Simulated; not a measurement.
Take MgTe in the wurtzite structure (space group P6_3mc, No. 186; a = 4.5614 Å, c = 7.4119 Å) as the base. Axes: x lies along a and z along c of the hexagonal cell.

Calculations: DFT with PBEsol, PAW potentials and a 420 eV plane-wave cutoff, spin-orbit coupling left out.

Before the change:

| Property | Result |
|---|---|
| Electron mass | 0.15 mₑ along c, 0.17 mₑ across (at Γ) |

Perturbation: tensor shear ε_xz = +2.00 % (engineering shear γ = 0.0400); the atoms relax in the strained cell.

### Question
What happens to the energy relative to the base and electron mass?

### Answer
The energy grows by 1.6 meV/atom; the electron mass goes from 0.15 mₑ along c, 0.17 mₑ across (at Γ) to 0.15 mₑ along z, 0.17 mₑ across (at Γ).

With Te present, leaving out spin-orbit coupling can change the band edges. The levels and masses belong to the bands next to the band gap. Effective masses come from finite differences of ±0.01 Å⁻¹. No phonon test of stability was made.
